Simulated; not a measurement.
A thermal frame of Pt (fcc), cell Pt32, started from the crystal, held near 4 GPa [in the run: it stayed crystalline; mean temperature 293 K (target 300 K); density 20.84 g/cm³, volume +3 % from the start crystal's], from MD with PBE at 300 K. The numbers are results of PBE (plane waves, PAW), not measurements.

| Quantity | Result |
|---|---|
| plane-wave cutoff | 420 eV |
| k-points | 2x2x2 mesh shifted by half a step |
| Fermi-Dirac width | 0.086 eV |
| spin | not polarised; no spin-orbit coupling |

A check of the k-sampling: on the last frame of the same run a denser mesh moved the PBE forces by 0.032 eV/Å rms, the static pressure by 0.37 GPa and the free energy by -2 meV/atom.

```xyz
32
Lattice="7.9234 0.0000 0.0000 0.0000 7.9234 0.0000 0.0000 0.0000 7.9234" Properties=species:S:1:pos:R:3 pbc="T T T"
Pt     0.0298    -0.0877     0.0768
Pt    -0.0363     1.8849     1.9097
Pt     1.9509    -0.1484     2.0298
Pt     1.9208     1.9686    -0.0017
Pt    -0.0667    -0.1289     4.0303
Pt     0.0150     1.8550     5.9491
Pt     2.0557    -0.0208     6.0552
Pt     1.9723     1.8439     4.0629
Pt    -0.1298     3.9224     0.0351
Pt    -0.1285     5.8010     2.1443
Pt     1.8766     3.8009     2.0017
Pt     1.9256     5.7459     0.0699
Pt    -0.0528     3.8779     3.9822
Pt    -0.0178     5.8661     6.0175
Pt     1.9594     3.9647     5.9386
Pt     1.8426     5.8729     4.0490
Pt     3.8943    -0.0690     0.0652
Pt     3.8208     2.0045     1.9597
Pt     5.8651    -0.0759     1.9621
Pt     5.9335     1.8266     0.0131
Pt     3.8052    -0.1303     3.8872
Pt     3.9684     1.9666     5.9395
Pt     5.8769    -0.0787     6.1101
Pt     5.9111     1.7498     4.0743
Pt     4.0092     3.8842    -0.0378
Pt     3.8735     5.7907     1.9791
Pt     5.8475     3.7708     2.0821
Pt     5.9464     5.8391     0.0626
Pt     3.9592     3.9073     4.0145
Pt     3.9282     5.7473     5.9543
Pt     5.9349     3.8772     6.0088
Pt     5.7874     5.8777     4.0259
```

Problem. Give the forces on atoms 8, 15, 16, 17, 23, 25, 26, 28, 30, 32 (eV/Å).

Solution. 
```tsv
atom	Fx Fy Fz
Pt8	-0.391 0.535 -0.739
Pt15	-0.529 -1.152 0.142
Pt16	0.664 -0.073 -0.431
Pt17	0.058 -0.393 0.009
Pt23	-0.105 -0.765 -1.029
Pt25	-0.548 -0.219 0.841
Pt26	0.139 -0.154 0.124
Pt28	-0.387 0.499 0.178
Pt30	0.009 1.694 0.410
Pt32	0.752 0.474 -0.059
```
